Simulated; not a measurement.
(GaP)8/(GaAs)10 zinc blende (001) superlattice on GaP, space group P-4m2.

```xyz
36
Lattice="3.8939 0.0000 0.0000 0.0000 3.8939 0.0000 0.0000 0.0000 51.7265" Properties=species:S:1:pos:R:3 pbc="T T T"
Ga     0.0000     0.0000     0.0239
P      1.9469     0.0000     1.4008
Ga     1.9469     1.9469     2.7791
P      0.0000     1.9469     4.1559
Ga     0.0000     0.0000     5.5326
P      1.9469     0.0000     6.9095
Ga     1.9469     1.9469     8.2865
P      0.0000     1.9469     9.6635
Ga     0.0000     0.0000    11.0406
P      1.9469     0.0000    12.4177
Ga     1.9469     1.9469    13.7948
P      0.0000     1.9469    15.1717
Ga     0.0000     0.0000    16.5486
P      1.9469     0.0000    17.9253
Ga     1.9469     1.9469    19.3021
P      0.0000     1.9469    20.6805
Ga     0.0000     0.0000    22.0573
As     1.9469     0.0000    23.5424
Ga     1.9469     1.9469    25.0253
As     0.0000     1.9469    26.5104
Ga     0.0000     0.0000    27.9956
As     1.9469     0.0000    29.4805
Ga     1.9469     1.9469    30.9655
As     0.0000     1.9469    32.4502
Ga     0.0000     0.0000    33.9348
As     1.9469     0.0000    35.4194
Ga     1.9469     1.9469    36.9039
As     0.0000     1.9469    38.3884
Ga     0.0000     0.0000    39.8729
As     1.9469     0.0000    41.3576
Ga     1.9469     1.9469    42.8423
As     0.0000     1.9469    44.3272
Ga     0.0000     0.0000    45.8122
As     1.9469     0.0000    47.2974
Ga     1.9469     1.9469    48.7824
As     0.0000     1.9469    50.2653
```

Method: PBE (plane waves to 420 eV, PAW). Scalar-relativistic, without spin–orbit coupling; PBE gaps are too small against experiment. Its k-point mesh 8×8×1, Fermi–Dirac width 0.01 eV.

Q: List the levels next to the gap at Γ of this cell's own (folded) zone, from the top of the valence band (the table ends after a fixed count of bands, which can cut a degenerate set).

A: 
```csv
band,E − E_v (eV)
v4,-0.191
v3,-0.191
v2,0.000
v1,0.000
c1,0.618
c2,1.189
c3,1.213
c4,1.221
```
